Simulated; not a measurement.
Take CsPbBr₃ in the cubic perovskite structure (space group Pm-3m, No. 221; a = 5.8721 Å) as the base. Axes: x, y, z lie along the cube axes.

One thing is altered: tensor shear ε_yz = +0.86 % (engineering shear γ = 0.0172), atoms relaxed at fixed cell.

Levels (PAW): PBEsol (420 eV, without spin-orbit coupling); r2SCAN (500 eV, no SOC); HSE06 (420 eV, spin-orbit coupling left out).

One geometry, relaxed with PBEsol, under each level:

| level | band gap | lowest conduction level above the VBM at special points | pressure |
|---|---|---|---|
| PBEsol | 1.40 eV | T 1.40 eV; E₀ 1.41 eV; A₀ 1.41 eV; Y 1.98 eV | 0.00 GPa |
| r2SCAN | … | … | … |
| HSE06 | 2.08 eV | T 2.08 eV; E₀ 2.09 eV; A₀ 2.09 eV; Γ 3.65 eV (only these four points computed, Y not among them) | – |

### Question
Give the withheld r2SCAN results.

### Answer

- r2SCAN, band gap: 1.86 eV
- r2SCAN, lowest conduction level above the VBM at special points: T 1.86 eV; E₀ 1.87 eV; A₀ 1.87 eV; Y 2.42 eV
- r2SCAN, pressure: 0.76 GPa

Single points use the geometry relaxed with PBEsol. Their cutoffs differ, which shifts pressures a little. HSE06 gaps are upper bounds (no full band path). Spin-orbit coupling, missing from the scalar runs, can matter with Pb. The cells carry an imposed strain or load. No phonon test of stability was made. Many cubic perovskites are stable only at high temperature; tilts and polar distortions were not tested. This is not the structure that CsPbBr3 has at room temperature and ambient pressure. Labels are those of the standard path for the cell's own space group.
